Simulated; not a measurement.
Input of the mobility step, PBEsol, finite-displacement electron-phonon coupling, linearised Boltzmann equation, Si (Fd-3m). Condition of this run: hydrostatic pressure -5 GPa (the target of the relaxation).

Input:
```
crystal:
  lattice:
    - [0.0, 2.7723902607, 2.7723902607]
    - [2.7723902607, 0.0, 2.7723902607]
    - [2.7723902607, 2.7723902607, 0.0]
  atoms:
    - { symbol: Si, position: [0.0, 0.0, 0.0] }
    - { symbol: Si, position: [0.25, 0.25, 0.25] }
kpoints:
  mp_grid: { grid: [8, 8, 8] }
hamiltonian:
  xc: pbesol
  pseudopotentials: { kind: paw }
scf:
  occupations: { method: fixed }
phonons:
  supercell: [4, 4, 4]
  carrier_mobility: { temperatures: [150, 200, 250, 300, 350, 400, 500, 600] }
```

An excerpt of its output:

```
--- Carrier mobility (electrons): potentials and phonons of a 4×4×4 supercell ---
  scattering by the run's harmonic phonons alone; scattering by impurities, by other carriers and their screening is left out, and so is spin–orbit coupling
  band edge at 6.1112 eV
  valley at (0.0000 0.4200 0.4200), 6 points alike, 0.00 meV above the edge
  a displaced site's charge and quadrupole, each over the dielectric constant: up to 0.000 e and 0.567 e·Å; the charges' sum missed by 0.093 e
  the run chose the mesh 100×100×100 (1.5 steps from a valley's bottom to the thermal energy of 150 K, as the couplings on a denser one leave too little of the memory); type phonons.carrier_mobility.mesh for another
  mobility, cm²/(V·s), of a tensor a third of its trace; what the velocities' spread within the cells of the mesh adds; mean energy transported, in kT; Lorenz number, in (k/e)²:
           mesh  steps/k_T     T (K)         cm⁻³     solution         MRTA        SERTA  in cells    energy    Lorenz
    100×100×100       1.52    150.00          few     6.2480e3     6.2195e3     5.9311e3    7.10 %     1.791     1.293
    100×100×100       1.76    200.00          few     3.2495e3     3.2386e3     3.1088e3    5.46 %     1.713     1.196
    100×100×100       1.97    250.00          few     1.9301e3     1.9252e3     1.8580e3    4.51 %     1.664     1.205
    100×100×100       2.16    300.00          few     1.2627e3     1.2602e3     1.2211e3    3.88 %     1.636     1.246
    100×100×100       2.33    350.00          few     8.8516e2     8.8373e2     8.5895e2    3.43 %     1.619     1.290
    100×100×100       2.49    400.00          few     6.5255e2     6.5167e2     6.3490e2    3.09 %     1.609     1.332
    100×100×100       2.78    500.00          few     3.9382e2     3.9342e2     3.8463e2    2.60 %     1.601     1.412
    100×100×100       3.05    600.00          few     2.6159e2     2.6137e2     2.5618e2    2.26 %     1.603     1.488
       50×50×50       0.76    150.00          few     6.5390e3     6.5103e3     6.3888e3   27.95 %     1.740     1.294
       50×50×50       0.88    200.00          few     3.3212e3     3.3103e3     3.2495e3   21.77 %     1.687     1.200
       50×50×50       0.98    250.00          few     1.9536e3     1.9487e3     1.9151e3   18.11 %     1.650     1.211
       50×50×50       1.08    300.00          few     1.2724e3     1.2700e3     1.2494e3   15.64 %     1.627     1.252
       50×50×50       1.16    350.00          few     8.9011e2     8.8871e2     8.7506e2   13.84 %     1.614     1.296
       50×50×50       1.24    400.00          few     6.5545e2     6.5459e2     6.4503e2   12.45 %     1.606     1.337
       50×50×50       1.39    500.00          few     3.9524e2     3.9485e2     3.8956e2   10.48 %     1.601     1.416
       50×50×50       1.52    600.00          few     2.6250e2     2.6229e2     2.5904e2    9.13 %     1.603     1.490
  SERTA leaves out what is scattered into a state
  not converged in the mesh: from the mesh of half the divisions the mobility moves by up to 4.66 %; 7.1 % of it stand in the velocities' spread within the cells; MRTA moves by up to 4.67 %
  the changes of the potential over all sites missed a rigid shift's by 0.01 % (the site terms' by 0.42 %)
  the long waves of the potentials, up to 0.491 1/Å, are read off 3 elongated supercells
  the phonons are corrected at the wavevectors of the elongated supercells: the repeat alone misses a frequency there by up to 8.45 %, and what leaves one of them out by up to 5.07 %
```

Scattering by harmonic phonons alone: no impurities, screening or carrier-carrier scattering, bands fixed at 0 K. From a coarser fine mesh the values given move by up to 5 %. The mesh was bound by memory.
